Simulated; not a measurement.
## TiO2 under a change: tensor shear ε_xz = +0.67 %

The parent structure is TiO₂ in the anatase structure (space group I4_1/amd, No. 141; a = 3.799 Å, c = 9.701 Å). Axes: x, y, z lie along a, b, c of the conventional cell.

Modification: tensor shear ε_xz = +0.67 % (engineering shear γ = 0.0134), atoms relaxed at fixed cell.

The values are results of PBE/PAW, without spin-orbit coupling, not measurements. Settings: 12×12×12 k-points, 0.05 eV Fermi–Dirac smearing.

The volume per atom stays 11.67 Å³ and the space group changes from I4_1/amd (No. 141) to C2/m (No. 12). The shortest interatomic distance stays essentially unchanged (194.6 pm against 194.5 pm) and the energy grows by 0.3 meV/atom. The band gap stays 2.13 eV and the gap character comes out as indirect, L₂–Γ (13 % along) → Γ. The smallest direct gap stays 2.43 eV and the stress (xx, yy, zz, yz, xz, xy; compression positive) comes out as (0.01, -0.05, 0.00, 0.00, -0.65, 0.00) GPa.

Final structure:

```xyz
6
Lattice="-1.8669 1.8994 4.8376 1.9319 -1.8994 4.8631 1.8669 1.8994 -4.8376" Properties=species:S:1:pos:R:3 pbc="T T T"
Ti     0.0313     1.8994     2.4252
Ti    -0.0150     0.0000     0.0000
O     -0.0164     1.8994     0.4225
O      0.0602     0.0000     7.6984
O      0.0326     0.0000     2.0026
O      0.0211     1.8994     4.4275
```

The cells carry an imposed strain or load. Stability against distortions was not tested. All final runs are without spin polarisation. k-point labels follow each cell's own Brillouin zone.
